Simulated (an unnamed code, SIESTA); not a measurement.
A SIESTA input for a self-consistent single point of AlN (P6_3mc, 4 atoms in the cell) (DFT, LDA PW92, numerical atomic orbitals DZP, PseudoDojo LDA standard norm-conserving potentials (rewritten from UPF to PSML)):

```
# files in the folder: Al.psml N.psml (PseudoDojo LDA standard)
SystemName  AlN
SystemLabel aln

NumberOfAtoms                4
NumberOfSpecies              2
%block ChemicalSpeciesLabel
  1 13 Al
  2 7 N
%endblock ChemicalSpeciesLabel
LatticeConstant              3.134847 Ang
%block LatticeVectors
     1.000000000    0.000000000    0.000000000
    -0.500000159    0.866025359    0.000000000
     0.000000000    0.000000000    1.603585119
%endblock LatticeVectors
AtomicCoordinatesFormat      Ang
%block AtomicCoordinatesAndAtomicSpecies
     1.567424901    0.904951428    2.509927834  1
    -0.000001901    1.809905572    5.023424834  1
     1.567424901    0.904951428    4.427323886  2
    -0.000001901    1.809905572    1.913826886  2
%endblock AtomicCoordinatesAndAtomicSpecies

XC.functional                LDA
XC.authors                   PW92
PAO.BasisSize                DZP
PAO.EnergyShift              0.005 Ry
MeshCutoff                   350 Ry
%block kgrid.MonkhorstPack
   12   0   0  0.0
    0  12   0  0.0
    0   0   7  0.0
%endblock kgrid.MonkhorstPack
OccupationFunction           FD
ElectronicTemperature        10 K

MaxSCFIterations             150
SCF.Mixer.Method             Pulay
SCF.Mixer.Weight             0.25
SCF.Mixer.History            8
SCF.DM.Tolerance             1.0E-04
Diag.ParallelOverK           true
WriteForces                  true
```

**Question.** Give the unnamed-code input for the same structure, mesh, smearing and functional.

**Answer.** This is the input that was run; spellings and numerical settings could be chosen otherwise.

Unnamed-code input:
```yaml
crystal:
  lattice:
    - [3.13484700, 0.00000000, 0.00000000]
    - [-1.56742400, 2.71485700, 0.00000000]
    - [0.00000000, 0.00000000, 5.02699400]
  atoms:
    - { symbol: Al, position: [0.66666700, 0.33333300, 0.49929000] }
    - { symbol: Al, position: [0.33333300, 0.66666700, 0.99929000] }
    - { symbol: N, position: [0.66666700, 0.33333300, 0.88071000] }
    - { symbol: N, position: [0.33333300, 0.66666700, 0.38071000] }
kpoints:
  mp_grid: { grid: [12, 12, 7] }
hamiltonian:
  xc: lda
  pseudopotentials: { paw: { folder: ./paw }, kind: paw }
scf:
  occupations: { method: fixed }
output:
  forces: true
  eigenvalues: true
  stress: true
```

Fixed occupations stand in for SIESTA's Fermi–Dirac smearing at 10 K: with a gap of about 4 eV, both fill the same bands. Basis settings and potentials, where a program has them, do not carry over. This input uses DFT, LDA (PW92), plane waves, PAW files made with PBE. LDA parametrisations can differ slightly between programs. Both were run: pressure -8.15 GPa in SIESTA and -9.32 in the unnamed code; largest force 0.016 eV/Å in SIESTA and 0.005 in the unnamed code; gap on the mesh 4.176 eV in SIESTA and 4.019 in the unnamed code. The unnamed code's pressure is the one without its finite-basis correction.

On SIESTA: the starting cell comes from a database of computed structures (which also holds hypothetical and non-ambient phases and stackings), without a prior relaxation at this level. Its lattice was rescaled by a random factor within 2.5 % of one. Values carry the incompleteness of an atom-centred basis. With a pressure of about -8 GPa the cell is away from its equilibrium volume at this level.

On the unnamed code: the starting cell comes from a database of computed structures (which also holds hypothetical and non-ambient phases and stackings), without a prior relaxation at this level. Its lattice was rescaled by a random factor within 2.5 % of one. With a pressure of about -9 GPa the cell is away from its equilibrium volume at this level.
